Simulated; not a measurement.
Data:

```yaml
crystal:
  lattice:
    - [-0.03364, 2.72495, 2.77504]
    - [2.72495, -0.03364, 2.77504]
    - [2.69130, 2.69130, 0.00000]
  atoms:
    - { symbol: Si, position: [0.99850, 0.99850, 0.00150] }
    - { symbol: Si, position: [0.25150, 0.25150, 0.24850] }
```

The numbers are results of r2SCAN with spin-orbit coupling, rigid bands (plane waves, PAW), not measurements. Condition of this run: biaxial stress in (110) of -3.6 GPa (compression positive) (the target of the relaxation). Cell: cell and atoms relaxed with PBEsol, then loaded as said.

Predict the hole conductivity mass (n e² τ/σ) at 300 K, by direction if it differs.

0.23 (x), 0.23 (y), 0.30 (z) mₑ, from the diagonal of the conductivity tensor along the cubic axes. These aren't the principal axes: the xy component is nearly as large as xx, so holes are much lighter along [110] than along [1-10].

Predict the electron conductivity mass (n e² τ/σ) at 300 K, by direction if it differs.

0.34 (x), 0.34 (y), 0.21 (z) mₑ.

And the band gap?

0.58 eV at this level; semilocal functionals usually fall short of the measured gap.

Rigid bands, one relaxation time for all states, no polarons. Geometry: cell and atoms relaxed with PBEsol.
